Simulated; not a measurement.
## WTe2 (P6₃/mmc, No. 194; start mp-1019322; another space group than a measured phase of this formula)

All values below come from PBEsol+SOC (plane waves, PAW).

Run with plane-wave cutoff 520 eV, 12×12×4 k mesh (along the axes of the cell as run), Fermi–Dirac smearing 0.01 eV, PAW data made under PBE.

Cell (relaxed with PBE-D3(BJ)):

```cif
data_Te4W2
_chemical_formula_sum 'Te4 W2'
_space_group_name_H-M_alt 'P 1'
_space_group_IT_number 1
_cell_length_a 3.49982
_cell_length_b 3.49982
_cell_length_c 13.73533
_cell_angle_alpha 90.000
_cell_angle_beta 90.000
_cell_angle_gamma 120.000
loop_
_space_group_symop_operation_xyz
  'x, y, z'
loop_
_atom_site_label
_atom_site_type_symbol
_atom_site_fract_x
_atom_site_fract_y
_atom_site_fract_z
_atom_site_occupancy
Te1 Te 0.33333 0.66667 0.88290 1
Te2 Te 0.66667 0.33333 0.11710 1
Te3 Te 0.66667 0.33333 0.38290 1
Te4 Te 0.33333 0.66667 0.61710 1
W1 W 0.33333 0.66667 0.25000 1
W2 W 0.66667 0.33333 0.75000 1
```

For WTe2 (P6₃/mmc, No. 194; start mp-1019322; another space group than a measured phase of this formula), the band gap is 0.54 eV (indirect) and the smallest direct gap on the k points sampled is 0.76 eV. The direct gap at Γ comes out as 2.47 eV.

Note: cell and atoms aren't relaxed at this level (pressure -0.6 GPa); the layer spacing is that of the PBE-D3(BJ) relaxation, which includes dispersion.

A start named mp-… is a Materials Project structure, which can be a computed phase never made.
